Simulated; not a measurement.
Base system: FeAs2 (space group Pnnm, No. 58; a = 5.2436 Å, b = 5.9061 Å, c = 2.8408 Å; non-magnetic).

Method: PBEsol, without spin-orbit coupling.

Base values:

The density comes out as 7.76 g/cm³ and the band gap is 0.25 eV. The gap character comes out as indirect, R → Γ–Z (57 % along).

Perturbation: full substitution As → Se; the structure is relaxed again.

Tabulated Pauling electronegativity and covalent radius: As 2.18, 1.19 Å; Se 2.55, 1.20 Å.

Task: Predict the new density.

Result: The density drops by 0.31 g/cm³, from 7.76 g/cm³ to 7.45 g/cm³.

Task: How does this affect the band gap?

Result: The band gap goes up by 0.098 eV (0.25 eV → 0.34 eV).

Task: How does this affect the gap character?

Result: The gap character changes from indirect, R → Γ–Z (57 % along) to indirect, Γ–X (75 % along) → T.

Stability against distortions was not tested. Starting moments died away, wholly or in part, for As → Se and the base; another magnetic solution may exist. The final runs are not spin-polarised. FeSe2 changed shape or symmetry markedly on relaxing and may have left the parent's structure type. A zero or small gap of FeAs2 can be the functional's error rather than a property of the material.
